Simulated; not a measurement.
Take YN in the rock salt structure (space group Fm-3m, No. 225) as the base.

```yaml
crystal:
  lattice:
    - [0.00000, 2.42808, 2.42808]
    - [2.42808, 0.00000, 2.42808]
    - [2.42808, 2.42808, 0.00000]
  atoms:
    - { symbol: Y, position: [0.00000, 0.00000, 0.00000] }
    - { symbol: N, position: [0.50000, 0.50000, 0.50000] }
```

Cartesian axes are those of the cell as printed.

Computed with an electronic-structure code, PBEsol, PAW, cutoff 420 eV, no SOC.

Strains are applied to the cell and any free atomic positions relax.

One change was made to it. Results:

```tsv
quantity	base	after
band gap	0.08 eV	zero
pressure (mean of the normal stresses, compression positive)	0.0 GPa	0.0 GPa
energy relative to the base (free energy F)	0 meV/atom	+2.9 meV/atom
```

**Question.** Which change produced these results?
(A) tensor shear ε_xy = +1.14 %
(B) tensor shear ε_xy = +1.71 %
(C) tensor shear ε_xy = +2.00 %

**Answer.** A, tensor shear ε_xy = +1.14 %. For comparison, the energy relative to the base in the other runs: tensor shear ε_xy = +1.71 % gives +6.6 meV/atom; tensor shear ε_xy = +2.00 % gives +9.0 meV/atom.

The mesh was chosen for an insulator and is coarse for the gapless case. No phonon test of stability was made. All final runs are without spin polarisation. Gaps under 0.05 eV, about the width of the smearing, are given as zero. The zero or small gap of YN can change with the level of theory.
